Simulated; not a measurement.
## BaZrO3: response to strain

The reference is BaZrO3 in the cubic perovskite structure (space group Pm-3m, No. 221; a = 4.1806 Å). Axes: x, y, z lie along the cube axes.

Strains are applied to the cell and any free atomic positions relax.

The values are results of DFT with PBEsol, PAW potentials and a 420 eV plane-wave cutoff, without spin-orbit coupling, not measurements.

Candidates:
(a) uniaxial strain ε_zz = +1.80 %
(b) uniaxial strain ε_zz = +1.20 %
(c) uniaxial strain ε_zz = +0.60 %
(d) uniaxial strain ε_zz = +3.00 %

Notes on the quantities. energy relative to the base: free energy F.

### Question
Order them by energy relative to the base, highest first.

### Answer
(d) uniaxial strain ε_zz = +3.00 % (+12 meV/atom), (a) uniaxial strain ε_zz = +1.80 % (+4.5 meV/atom), (b) uniaxial strain ε_zz = +1.20 % (+2.0 meV/atom), (c) uniaxial strain ε_zz = +0.60 % (+0.5 meV/atom)

Whether these cells are dynamically stable was not tested.
